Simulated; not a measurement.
CsH is taken in the cubic space group Fm-3m (No. 225), the rock salt structure, Pearson symbol cF8. Lattice parameters: a = 6.2543 Å, b = 6.2543 Å, c = 6.2543 Å, α = 90.00°, β = 90.00°, γ = 90.00°. Cs on 4a is coordinated by 6 H at 3.127 Å (octahedral). H on 4b is coordinated by 6 Cs at 3.127 Å (octahedral). (Neighbours: up to the widest gap in distance over summed covalent radii, below 1.35, at either atom; cation-cation and far metal-metal contacts left out.)
(The calculation used a cell of 2 atoms; values per cell refer to that cell.)

The cell is a database entry relaxed within its symmetry; it need not be the phase found at ambient conditions.

Task: Estimate the lattice thermal conductivity at 500 K from the linearised phonon Boltzmann equation (three-phonon plus isotope scattering), PBEsol density-functional theory (plane waves, PAW) (third-order constants from a 54-atom supercell out to 6.6 Å, harmonic mesh 6×6×6, k mesh 6×6×6, scattering mesh 15×15×15).

Result: κ = 1.9 W/(m K). Four-phonon, boundary and defect scattering are left out; adding them would lower the computed value.

The program is a first-principles code.
